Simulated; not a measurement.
**Defect calculation: H interstitial in zinc-blende ZnS**

The numbers are results of PBE, PAW (plane waves to 420 eV), not measurements. Cell: 64 sites, 2×2×2 repeats of a cell of 8 atoms; final energies on a 2×2×2 shifted mesh. Site at the start: void with 4S nearest. Charged cells carry a point-charge image correction with potential alignment at far atoms. Dielectric constants: PBE linear response of the host. Host gap at this level: 2.01 eV. These values are not converged in cell size to better than tenths of an eV. PBE underestimates the host's gap, which shifts levels and can delocalise carriers. Spin–orbit coupling is left out. Each state is the lowest found from its start.

Formation energies E_f are given with the Fermi level at the valence-band maximum. Chemical conditions: S-rich (Δμ(H) = -0.15 eV, bounded by H2S molecule; only phases computed here count, gases as isolated molecules at 0 K). Reference phases: H: H2 molecule in a box.

The name describes the start; the neighbours show where the atoms ended.

Charges with a result: +1, 0, −1. Others weren't obtained, and one of them could lie lower, also by skipping a charge.

```json
[
 {"charge": "+1", "moment (μB)": "not spin-polarised", "largest move off a lattice site (Å)": "0.54", "neighbours of the last H atom of the defect at the end (Å)": "S 1.36, Zn 2.55, Zn 2.56, Zn 2.56, S 2.69, S 2.70, S 2.70", "image correction with alignment (eV)": "0.18", "E_f, S-rich (eV)": "0.42"},
 {"charge": "0*", "moment (μB)": "1.0", "largest move off a lattice site (Å)": "0.34", "neighbours of the last H atom of the defect at the end (Å)": "S 1.49, Zn 2.57, Zn 2.57, Zn 2.57, S 2.62, S 2.62, S 2.62", "image correction with alignment (eV)": "–", "E_f, S-rich (eV)": "–"},
 {"charge": "−1*", "moment (μB)": "not spin-polarised", "largest move off a lattice site (Å)": "0.61", "neighbours of the last H atom of the defect at the end (Å)": "S 1.55, S 2.52, S 2.52, S 2.52, Zn 2.68, Zn 2.68, Zn 2.68", "image correction with alignment (eV)": "–", "E_f, S-rich (eV)": "–"}
]
```

* At this level the carrier isn't localised at the defect: at charge 0 electrons occupy the conduction band; at charge −1 electrons occupy the conduction band. Such a state is shallow or no state of the defect, and this cell gives it no level.

Not the lowest form: the same atoms on another site or from another start ended lower, by 0.13 eV at charge +1.

Flagged in the runs: a strain field that reaches the edge of the cell.
